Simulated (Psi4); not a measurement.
Psi4 1.11, unrestricted B3LYP/def2-tzvp: ethylene glycol triplet (OCCO), charge 0, multiplicity 3, 10 atoms. The geometry is a generated start, not checked to be a minimum at this level.

- task: energy
- method: b3lyp
- basis: def2-tzvp
- memory: 3 GB
- maxiter: 100
- keys of the molecule block: symmetry c1
- scf_type: df (default)
- diis_max_vecs: 10 (default)
- e_convergence: 1e-06 (default)
- d_convergence: 1e-06 (default)
- dft_radial_points: 75 (default)
- dft_spherical_points: 302 (default)
- basis functions: 160
- grid points: 215113

```xyz
10

O      1.2996    -0.6966     0.1641
C      0.5516     0.4800    -0.0761
C     -0.8939     0.0555    -0.3371
O     -1.4500    -0.5973     0.7738
H      2.2162    -0.4595     0.3354
H      0.5864     1.1415     0.8004
H      0.9394     1.0226    -0.9488
H     -1.5113     0.9351    -0.5279
H     -0.9163    -0.5993    -1.2201
H     -0.8216    -1.2821     1.0363
```

Charge 0 and multiplicity 3 are set for this test and not shown to be the ground state.

With the defaults (damping_percentage = 0, diis = true, scf_initial_accelerator = adiis, guess = auto, which took SAD) it converges in 15 SCF iterations. One run each on 2 threads, with these changes:
- guess = sapgau
- damping_percentage = 60, diis = false, scf_initial_accelerator = none
- guess = gwh
- scf_initial_accelerator = none
- guess = core
- guess = sadno
- guess = modhuckel
- scf_initial_accelerator = ediis
- damping_percentage = 60

**Question.** Name the settings that don't reach the solution of the defaults.

**Answer.** No convergence: damping_percentage = 60; damping_percentage = 60, diis = false, scf_initial_accelerator = none (the run ends without SCF convergence in 100 iterations). The rest reach the solution of the defaults.

```tsv
setting	SCF iterations	end
the defaults	15	same solution
scf_initial_accelerator = ediis	15	same solution
scf_initial_accelerator = none	15	same solution
guess = sapgau	17	same solution
guess = sadno	17	same solution
guess = modhuckel	18	same solution
guess = core	21	same solution
guess = gwh	22	same solution
damping_percentage = 60	100	no convergence
damping_percentage = 60, diis = false, scf_initial_accelerator = none	100	no convergence
```
